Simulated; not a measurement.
**Fe (P6_3/mmc): band-structure transport figures**

Consider the following.

```yaml
crystal:
  lattice:
    - [2.42763, 0.00000, 0.00000]
    - [-1.21382, 2.10239, 0.00000]
    - [0.00000, 0.00000, 3.84445]
  atoms:
    - { symbol: Fe, position: [0.33333, 0.66667, 0.25000] }
    - { symbol: Fe, position: [0.66667, 0.33333, 0.75000] }
```

All values below come from PBEsol, rigid bands (plane waves, PAW, scalar-relativistic). How the cell was made: cell and atoms relaxed with PBEsol.

```
Property                                                                 Value
------------------------------------  ----------------------------------------
density of states at the Fermi level         2.34 states/(eV·cell), both spins
bare Sommerfeld coefficient                           2.8 mJ/(mol of atoms·K²)
Drude plasma energy                               6.7 (x), 6.7 (y), 7.7 (z) eV
root-mean-square Fermi velocity                                      4.0e5 m/s
resistivity times τ                   11.0 (x), 11.0 (y), 8.2 (z) ×10⁻²² Ω·m·s
```

A metal at this level (no band gap); rigid bands, thermally averaged at 300 K, both spins. Spin-orbit coupling is left out. τ is one relaxation time for all states.

Fe (P6_3/mmc) is not the form stable at room temperature and pressure; it is a metastable, high-pressure, high- or low-temperature or hypothetical form. Treated as nonmagnetic (a ferromagnetic start lost its moment, other orders weren't tried): Fe (P6_3/mmc).
